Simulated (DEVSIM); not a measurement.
Device: Cr/ZrO2/SiO2/n-Si capacitor, at 400 K.

```
layer (left to right)  material  thickness (nm)  Nd (cm⁻³)
---------------------  --------  --------------  ---------
1                          ZrO2            5.30          -
2                          SiO2            1.30          -
3                            Si            4500     1.6e16
```

Metal gate on the left, work function 4.5 eV. Fixed charge at the semiconductor interface 0 cm⁻² (in units of +e); interface traps 6e11 cm⁻² eV⁻¹, uniform in energy, neutral level at 0.5 of the gap above the valence band.

Constants are typed, rounded textbook-type inputs, not results; the design itself was drawn at random and stands for no fabricated device. Values at 300 K; Nc and Nv go as T^1.5, mobilities as T to minus their exponent, the gap by Varshni's rule with the affinity fixed.

| parameter | ZrO2 | SiO2 | Si |
|---|---|---|---|
| gap (eV) | 5.7 | 9 | 1.124 |
| affinity (eV) | 2.6 | 0.9 | 4.05 |
| permittivity | 25 | 3.9 | 11.7 |
| Nc (cm⁻³) | - | - | 2.86e19 |
| Nv (cm⁻³) | - | - | 3.1e19 |
| Varshni α (eV/K) | - | - | 0.000473 |
| Varshni β (K) | - | - | 636 |

Model (solved in DEVSIM): 1D Poisson equation in equilibrium, Boltzmann statistics, complete ionisation; no quantum confinement or tunnelling. Metal contacts follow the ideal Schottky-Mott rule: no Fermi-level pinning, no interface dipoles.

The interface trap density was swept, all else fixed.

```json
[
 {"interface trap density (cm^-2 eV^-1)": "0", "threshold voltage (band bending 2φF) (V)": "-0.40", "flat-band voltage (V)": "0.18", "minimum of the low-frequency capacitance (μF/cm²)": "0.0576"},
 {"interface trap density (cm^-2 eV^-1)": "1e10", "threshold voltage (band bending 2φF) (V)": "-0.40", "flat-band voltage (V)": "0.18", "minimum of the low-frequency capacitance (μF/cm²)": "0.0590"},
 {"interface trap density (cm^-2 eV^-1)": "1e11", "threshold voltage (band bending 2φF) (V)": "-0.41", "flat-band voltage (V)": "0.18", "minimum of the low-frequency capacitance (μF/cm²)": "0.0723"},
 {"interface trap density (cm^-2 eV^-1)": "3e11", "threshold voltage (band bending 2φF) (V)": "-0.41", "flat-band voltage (V)": "0.19", "minimum of the low-frequency capacitance (μF/cm²)": "0.101"},
 {"interface trap density (cm^-2 eV^-1)": "6e11", "threshold voltage (band bending 2φF) (V)": "-0.42", "flat-band voltage (V)": "0.19", "minimum of the low-frequency capacitance (μF/cm²)": "0.142"},
 {"interface trap density (cm^-2 eV^-1)": "1e12", "threshold voltage (band bending 2φF) (V)": "-0.43", "flat-band voltage (V)": "0.20", "minimum of the low-frequency capacitance (μF/cm²)": "0.194"},
 {"interface trap density (cm^-2 eV^-1)": "2e12", "threshold voltage (band bending 2φF) (V)": "-0.46", "flat-band voltage (V)": "0.23", "minimum of the low-frequency capacitance (μF/cm²)": "0.308"}
]
```

From the first row to the last the threshold voltage (band bending 2φF) goes from -0.40 to -0.46. From the first row to the last the flat-band voltage goes from 0.18 to 0.23.
